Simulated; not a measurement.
**Response to strain in Mg2Si**

Start from Mg2Si (space group Fm-3m, No. 225).

```yaml
crystal:
  lattice:
    - [0.00000, 3.18242, 3.18242]
    - [3.18242, 0.00000, 3.18242]
    - [3.18242, 3.18242, 0.00000]
  atoms:
    - { symbol: Si, position: [0.00000, 0.00000, 0.00000] }
    - { symbol: Mg, position: [0.25000, 0.25000, 0.25000] }
    - { symbol: Mg, position: [0.75000, 0.75000, 0.75000] }
```

Cartesian axes are those of the cell as printed.

Strains are applied to the cell and any free atomic positions relax; under biaxial strain the out-of-plane vector relaxes too; under stress the whole cell relaxes.

The values are results of plane-wave PAW DFT at the PBE level (unnamed code 420 eV), no spin-orbit coupling, not measurements.

```json
[
 {"variant": "base", "band gap": "0.22 eV", "shortest interatomic distance": "2.756 Å", "smallest direct gap": "1.84 eV"},
 {"variant": "biaxial strain +4.14 %, plane normal [111], relaxed out of plane", "band gap": "zero", "shortest interatomic distance": "2.728 Å", "smallest direct gap": "–"},
 {"variant": "isotropic strain −3.79 %", "band gap": "0.07 eV", "shortest interatomic distance": "2.652 Å", "smallest direct gap": "2.15 eV"},
 {"variant": "isotropic strain −0.34 %", "band gap": "0.21 eV", "shortest interatomic distance": "2.747 Å", "smallest direct gap": "1.90 eV"},
 {"variant": "tensor shear ε_xy = −0.46 %", "band gap": "0.18 eV", "shortest interatomic distance": "2.749 Å", "smallest direct gap": "1.81 eV"},
 {"variant": "uniaxial stress, 5 GPa tension along x", "band gap": "0.09 eV", "shortest interatomic distance": "2.789 Å", "smallest direct gap": "1.49 eV"}
]
```

A case with no gap was solved on a k-mesh chosen for an insulator, which is coarse for it. Stability under load was not tested beyond the relaxation. All final runs are without spin polarisation. The zero or small gap of Mg2Si can change with the level of theory.
